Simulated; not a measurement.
Start from a 12-atom supercell of SnS$_{2}$ in the rutile structure (space group P4_2/mnm, No. 136; a hypothetical phase, not in the database extracts checked) at its relaxed geometry.

```yaml
crystal:
  lattice:
    - [6.07061, 0.00000, -3.78746]
    - [0.00000, 6.07061, -3.78746]
    - [0.00000, 6.07061, 3.78746]
  atoms:
    - { symbol: Sn, position: [0.00000, 0.00000, 0.00000] }
    - { symbol: Sn, position: [0.00000, 0.50000, 0.50000] }
    - { symbol: Sn, position: [0.50000, 0.75000, 0.75000] }
    - { symbol: Sn, position: [0.50000, 0.25000, 0.25000] }
    - { symbol: S, position: [0.30672, 0.00000, 0.30672] }
    - { symbol: S, position: [0.30672, 0.50000, 0.80672] }
    - { symbol: S, position: [0.80672, 0.44328, 0.75000] }
    - { symbol: S, position: [0.80672, 0.94328, 0.25000] }
    - { symbol: S, position: [0.19328, 0.05672, 0.75000] }
    - { symbol: S, position: [0.19328, 0.55672, 0.25000] }
    - { symbol: S, position: [0.69328, 0.00000, 0.69328] }
    - { symbol: S, position: [0.69328, 0.50000, 0.19328] }
```

Method: PBEsol, PAW, 420 eV (without spin-orbit coupling), earlier PAW set.

For the base:

| Item | Result |
|---|---|
| Pressure | -0.1 GPa |
| Mean distance from the defect site to its nearest host atoms | 252 pm |

One thing is altered: one Sn atom is replaced by Cu, atoms relaxed at fixed cell, starting from a slightly rattled geometry.

**Question.** Predict the new pressure.

**Answer.** The pressure decreases by 4.0 GPa, from -0.1 GPa to -4.1 GPa.

**Question.** What happens to the largest displacement of a host atom from its site in the perfect cell?

**Answer.** The largest displacement of a host atom from its site in the perfect cell is 0.49 Å.

**Question.** Estimate the effect on the mean distance from the defect site to its nearest host atoms.

**Answer.** The mean distance from the defect site to its nearest host atoms shrinks by 19 pm to 233 pm.

In so small a cell the defect repeats every few ångströms: this is an ordered compound, not a dilute defect. A case with no gap was solved on a k-mesh chosen for an insulator, which is coarse for it. All final runs are without spin polarisation. The defect cell is not spin-polarised.
